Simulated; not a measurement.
A structure of TiS2 on TaS2 (TaS2 trigonal-prismatic (1H); TiS2 octahedral (1T); facing atoms over hollows or bridges; layers strained to one cell) off equilibrium:

```xyz
6
Lattice="3.3128 0.0000 0.0000 -1.6564 2.8690 0.0000 0.0000 0.0000 27.1000" Properties=species:S:1:pos:R:3 pbc="T T T"
S      1.6564     0.9563     9.0000
Ta     0.0000     1.9127    10.5700
S      1.6564     0.9563    12.1400
S      0.0000     1.9127    15.2400
Ti     1.6564     0.9563    16.6700
S      0.0000     0.0000    18.1000
```

Computed with PBE+D3(BJ) (plane waves to 420 eV, PAW). Spin–orbit coupling is left out; the runs are not spin-polarised. Its k-point mesh 15×15×1, Fermi–Dirac width 0.05 eV. A dipole correction is on.

Task: What forces act on the atoms (eV/Å, in the order given)?

Result: 
```tsv
atom	Fx	Fy	Fz
S1	0.000	0.000	0.046
Ta2	0.000	0.000	0.104
S3	0.000	0.000	-0.067
S4	0.000	0.000	-0.326
Ti5	0.000	0.000	-0.093
S6	0.000	0.000	0.336
```
